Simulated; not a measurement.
Cell and atoms of amorphous Zr20O42Si:

```yaml
crystal:
  lattice:
    - [9.23933, 0.00000, 0.00000]
    - [0.00000, 9.23933, 0.00000]
    - [0.00000, 0.00000, 9.23933]
  atoms:
    - { symbol: Zr, position: [0.86027, 0.61927, 0.30419] }
    - { symbol: Zr, position: [0.88001, 0.23848, 0.27335] }
    - { symbol: Zr, position: [0.90275, 0.75854, 0.74611] }
    - { symbol: Zr, position: [0.57338, 0.62406, 0.63833] }
    - { symbol: Zr, position: [0.24834, 0.03569, 0.77308] }
    - { symbol: Zr, position: [0.76794, 0.47768, 0.95171] }
    - { symbol: Zr, position: [0.70480, 0.90032, 0.09676] }
    - { symbol: Zr, position: [0.27960, 0.51163, 0.37853] }
    - { symbol: Zr, position: [0.16397, 0.14814, 0.47415] }
    - { symbol: Zr, position: [0.23722, 0.15120, 0.12163] }
    - { symbol: Zr, position: [0.24092, 0.66177, 0.76409] }
    - { symbol: Zr, position: [0.07474, 0.82248, 0.08864] }
    - { symbol: Zr, position: [0.45757, 0.62839, 0.07958] }
    - { symbol: Zr, position: [0.41397, 0.35597, 0.82598] }
    - { symbol: Zr, position: [0.10651, 0.47144, 0.05464] }
    - { symbol: Zr, position: [0.40584, 0.89629, 0.36818] }
    - { symbol: Zr, position: [0.91558, 0.10267, 0.88243] }
    - { symbol: Zr, position: [0.77399, 0.96219, 0.47892] }
    - { symbol: Zr, position: [0.52107, 0.24502, 0.49477] }
    - { symbol: Zr, position: [0.96928, 0.40397, 0.64136] }
    - { symbol: O, position: [0.37081, 0.14168, 0.34592] }
    - { symbol: O, position: [0.70812, 0.19080, 0.39924] }
    - { symbol: O, position: [0.10771, 0.25066, 0.27665] }
    - { symbol: O, position: [0.89150, 0.87472, 0.95220] }
    - { symbol: O, position: [0.89790, 0.82751, 0.22783] }
    - { symbol: O, position: [0.07721, 0.60555, 0.25276] }
    - { symbol: O, position: [0.12619, 0.01284, 0.97049] }
    - { symbol: O, position: [0.36094, 0.17194, 0.93823] }
    - { symbol: O, position: [0.11933, 0.84240, 0.76437] }
    - { symbol: O, position: [0.53573, 0.78574, 0.50510] }
    - { symbol: O, position: [0.45357, 0.60363, 0.83280] }
    - { symbol: O, position: [0.82383, 0.74012, 0.49716] }
    - { symbol: O, position: [0.66595, 0.04095, 0.90092] }
    - { symbol: O, position: [0.60384, 0.04598, 0.61377] }
    - { symbol: O, position: [0.06748, 0.16995, 0.69722] }
    - { symbol: O, position: [0.86711, 0.97234, 0.68576] }
    - { symbol: O, position: [0.66776, 0.79094, 0.76561] }
    - { symbol: O, position: [0.15430, 0.37513, 0.51388] }
    - { symbol: O, position: [0.96222, 0.61375, 0.94823] }
    - { symbol: O, position: [0.41880, 0.90663, 0.78451] }
    - { symbol: O, position: [0.56350, 0.41979, 0.99154] }
    - { symbol: O, position: [0.87094, 0.43287, 0.44550] }
    - { symbol: O, position: [0.26018, 0.95698, 0.53294] }
    - { symbol: O, position: [0.34020, 0.60358, 0.57719] }
    - { symbol: O, position: [0.47522, 0.42660, 0.38799] }
    - { symbol: O, position: [0.95732, 0.07510, 0.42123] }
    - { symbol: O, position: [0.23436, 0.68440, 0.00484] }
    - { symbol: O, position: [0.78226, 0.55569, 0.73680] }
    - { symbol: O, position: [0.69301, 0.64545, 0.13473] }
    - { symbol: O, position: [0.37015, 0.69354, 0.27994] }
    - { symbol: O, position: [0.56201, 0.38954, 0.66326] }
    - { symbol: O, position: [0.07384, 0.26217, 0.00739] }
    - { symbol: O, position: [0.21327, 0.94590, 0.21786] }
    - { symbol: O, position: [0.50110, 0.83673, 0.05789] }
    - { symbol: O, position: [0.04826, 0.60243, 0.65688] }
    - { symbol: O, position: [0.84853, 0.30862, 0.83101] }
    - { symbol: O, position: [0.35254, 0.20413, 0.65273] }
    - { symbol: O, position: [0.87756, 0.42747, 0.14676] }
    - { symbol: O, position: [0.21200, 0.44657, 0.83804] }
    - { symbol: O, position: [0.30385, 0.43691, 0.14679] }
    - { symbol: O, position: [0.62252, 0.94524, 0.29843] }
    - { symbol: O, position: [0.83265, 0.10812, 0.10846] }
    - { symbol: Si, position: [0.58916, 0.95256, 0.76786] }
```

Methods: PBE, scalar-relativistic without spin-orbit coupling; r2SCAN, scalar-relativistic without spin-orbit coupling; HSE06, scalar-relativistic without spin-orbit coupling. Neutral PBE cell, which sets geometry, pressure and energy: sampling: a 2×2×2 Γ-centred mesh; Fermi-Dirac width 0.02 eV; no spin polarisation. Exact exchange is cut at the faces of this 9 Å cell, which leaves hybrid gaps a finite-size error.

It comes from a melt-quench run on a machine-learned potential (CHGNet), relaxed afterwards by DFT. O atoms were pushed apart during the dynamics, to hinder bonds among them. The hot cell started wider than the set density and was brought back towards it in steps. It is the lowest in DFT energy of 2 quenches. It is a model cell: composition and starting density were chosen by hand, and all elements were melted together. No dispersion term was used. The simulated quench is rapid and tends to freeze in more defects than a deposited or slowly cooled glass has. One small periodic cell is one sample of the glass; other quenches scatter about these values. The volume was free in the relaxation, at fixed shape.

Task: Give the pressure, the energy against reference phases and the spacing of the highest filled and lowest empty levels.

Result: 
- Pressure on a 2×2×2 Γ-centred mesh: -0.05 GPa
- Largest force and stress component on that mesh (the relaxation ran on the zone centre alone): 0.12 eV/Å and 2.7 GPa
- Energy relative to monoclinic ZrO2 + ZrSiO4 (I4_1/amd) (lowest mix at this level among the phases computed, not always the ambient ones): 0.193 eV/atom
- Level gap on a 2×2×2 Γ-centred mesh (PBE): 3.31 eV
- Level gap at the zone centre (PBE): 3.39 eV
- Level gap at the zone centre (r2SCAN): 3.83 eV
- Level gap at the zone centre (HSE06): 4.89 eV
- Distance between the nearest levels spread over more than a fifth of the atoms or a third of the atoms of their main element (six at least) (PBE, zone centre): 3.65 eV

Task: At PBE and the zone centre, how localised are the states just below and above the Fermi level (participation number: the atoms over which a state spreads)?

Result: The highest filled state is spread over 7.9 atoms' worth, largest on O30, with weights by element (charge in smoothed Voronoi cells) O 0.94, Zr 0.06, Si 0.00. The lowest empty state is spread over 14.5 atoms' worth, largest on Zr6, with weights by element (charge in smoothed Voronoi cells) Zr 0.66, O 0.34, Si 0.00.

At PBE the levels at the filled edge of the gap are localised (band-tail or defect states), and the nearest spread-out levels lie 3.6 eV apart at the zone centre.

Neighbours within Zr-Zr 3.41 Å, Zr-O 2.60 Å, Zr-Si 2.93 Å, O-O 1.58 Å, O-Si 2.12 Å, Si-Si 2.60 Å count as bonded. Two cations that share two anions don't count as bonded, nor two that share one unless they lie closer than Zr-Zr 3.32 Å, Zr-Si 2.85 Å, Si-Si 2.38 Å.

Added carriers, by PBE, scalar-relativistic without spin-orbit coupling on the zone centre alone. Charged cells keep the cell fixed and stand in a uniform background, with no image correction, at a width of 0.01 eV; where the count is odd the moment is locked at 1 μB, unless the neutral cell bore moments. Each starts from the undistorted neutral geometry alone. PBE's self-interaction favours spread-out carriers, so it can miss traps that a hybrid finds.

Task: What happens at PBE when the cell takes an extra electron and the atoms relax?

Result: Relaxation lowers the charged cell by 0.16 eV. The largest moves are O49 0.19 Å, O54 0.09 Å, Zr13 0.08 Å, O48 0.07 Å. The level that holds the added charge spreads over 7.7 atoms' worth, most on Zr6 (weight 0.33): a partly localised carrier. No bond crosses its cut-off with a change of over 0.15 Å (metal-metal contacts aside). Made neutral again at that geometry, the cell lies +0.31 eV from the neutral start.

Task: What happens at PBE when the cell takes a hole and the atoms relax?

Result: Relaxation lowers the charged cell by 0.41 eV. The largest moves are O30 0.35 Å, O32 0.35 Å, Zr4 0.17 Å, O61 0.17 Å. The level that was emptied spreads over 3.4 atoms' worth, most on O30 (weight 0.44): a localised (trapped) carrier, which neighbours of that atom can share. Bonds broken: Zr3-O32. Bonds formed: Zr4-O32. Made neutral again at that geometry, the cell lies +1.03 eV from the neutral start.
